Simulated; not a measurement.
Cells marked so need not be the phases stable at ambient conditions, and some may be hypothetical.

 Where the default PAW files enter, the runs use the earlier of the program's two default sets.

The gap is the functional's own. No spin-orbit coupling. Mid-gap values are interpolated on the energy grid.

A. BaSnF6 (R-3, not sure to be the ambient phase, 8 atoms a cell, 14.6 Å³ an atom), along the normal of (110)
B. Ca(MgBi)₂ (P-3m1, not sure to be the ambient phase, 5 atoms a cell, 30.3 Å³ an atom), along the normal of (100)
C. NbCu3Te4 (P-43m, not sure to be the ambient phase, 8 atoms a cell, 26.6 Å³ an atom, -2 GPa at this level), along the normal of (110)
D. Sr2YTaO6 (I4/m, not sure to be the ambient phase, 10 atoms a cell, 14.1 Å³ an atom), along the normal of (001)
E. CaCrO4 (I4_1/amd, not sure to be the ambient phase, 12 atoms a cell, 13.7 Å³ an atom, -2 GPa at this level), along the normal of (100)

Q: Put the candidates in order of mid-gap decay constant of the slowest evanescent state, lowest first, for the program with PBEsol.

A: B (0.03 1/Å), C (0.16 1/Å), D (0.29 1/Å), A (0.44 1/Å), E (0.49 1/Å)
